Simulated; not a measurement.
Starting structure for a constructed model of the (110) surface of bcc W, a cell of two sites (a+b, b-a) layer of Pb, one a cell, on the site that continues the host's stacking (bottom of the slab: a bare face, its two planes held).

```yaml
crystal:
  lattice:
    - [1.83845, 2.59996, 0.00000]
    - [-3.67690, 2.59996, 0.00000]
    - [0.00000, 0.00000, 30.50000]
  atoms:
    - { symbol: W, position: [0.50000, 0.00000, 0.26994] }
    - { symbol: W, position: [0.00000, 0.50000, 0.26994] }
    - { symbol: W, position: [0.00000, 0.00000, 0.34376] }
    - { symbol: W, position: [0.50000, 0.50000, 0.34376] }
    - { symbol: W, position: [0.50000, 0.00000, 0.41758] }
    - { symbol: W, position: [0.00000, 0.50000, 0.41758] }
    - { symbol: W, position: [0.00000, 0.00000, 0.49141] }
    - { symbol: W, position: [0.50000, 0.50000, 0.49141] }
    - { symbol: W, position: [0.50000, 0.00000, 0.56523] }
    - { symbol: W, position: [0.00000, 0.50000, 0.56523] }
    - { symbol: W, position: [0.00000, 0.00000, 0.63906] }
    - { symbol: W, position: [0.50000, 0.50000, 0.63906] }
    - { symbol: Pb, position: [0.50000, 0.00000, 0.73006] }
```

All values below come from PBE (plane waves to 420 eV, PAW).

Slab: 13 atoms, 14.0 Å thick at the start with caps and adatoms; k 12x8x1, smearing 0.1 eV, dipole-corrected; 4 atoms held, the rest relaxed; start symmetry kept, larger cells not searched; no spin, no spin-orbit, no U. Held atoms (counted from 1): 1, 2, 3, 4.

Which atoms move most when this structure relaxes, how far, and what energy is gained?

the energy falls by 0.18 eV. It is one candidate, not shown to be the stable structure of the face. Moves over a fifth of the largest (Å, atoms counted from 1):

```tsv
atom	Δx	Δy	Δz
Pb13	0.00	0.00	-0.31
W11	0.00	0.00	-0.07
```

Path of the relaxation:

```
step  E − E_final (eV)  largest force component (eV/Å)
----  ----------------  ------------------------------
1                0.180                           1.056
2                0.035                           0.652
3                0.008                           0.202
4                0.000                           0.030
5                0.000                           0.006
```
